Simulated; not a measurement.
Consider HgTe in the zinc blende structure (space group F-43m, No. 216; a = 6.510 Å).

The other end (x = 1) is HgSb in the zinc blende structure (space group F-43m, No. 216; a hypothetical phase, not in the database extracts checked): 32.75 Å³/atom, gap zero; this end may not be an ambient phase.

Method: PBEsol, PAW, 420 eV (no spin-orbit coupling), earlier PAW set.

Modification: a fraction x = 0.25 of the Te sites is given to Sb, ordered in a cell of 8 atoms (starting symmetry Amm2) and fully relaxed.

Tabulated Pauling electronegativity and covalent radius: Te 2.10, 1.38 Å; Sb 2.05, 1.39 Å.

Starting cell:

```xyz
8
Lattice="0.0000 -3.2412 -3.2412 -6.4824 3.2412 -3.2412 6.4824 3.2412 -3.2412" Properties=species:S:1:pos:R:3 pbc="T T T"
Te    -1.6206     1.6206    -4.8618
Te     1.6206     4.8618    -4.8618
Te     1.6206     1.6206    -1.6206
Sb     4.8618     1.6206    -4.8618
Hg     0.0000     0.0000     0.0000
Hg    -3.2412     3.2412    -6.4824
Hg    -3.2412     0.0000    -3.2412
Hg     0.0000     3.2412    -3.2412
```

What happens to the deviation of the volume from the linear?

The deviation of the volume from the linear (Vegard-type) interpolation is -0.2 %.

How does this affect the mean first-shell distances?

The mean first-shell distances comes out as Te–Hg 2.828 Å (end compound 2.819 Å), Sb–Hg 2.742 Å (end compound 2.771 Å).

These are small ordered cells, not random alloys; other orderings at the same x differ. Spin-orbit coupling, missing from the scalar runs, can matter with Hg and Te. Whether these cells are dynamically stable was not tested. All final runs are without spin polarisation. An odd electron count without spin: Hg4SbTe3 and HgSb. Zinc blende HgTe is a real zero-gap semimetal with inverted bands, so a zero gap there is not in itself a failure of the functional.
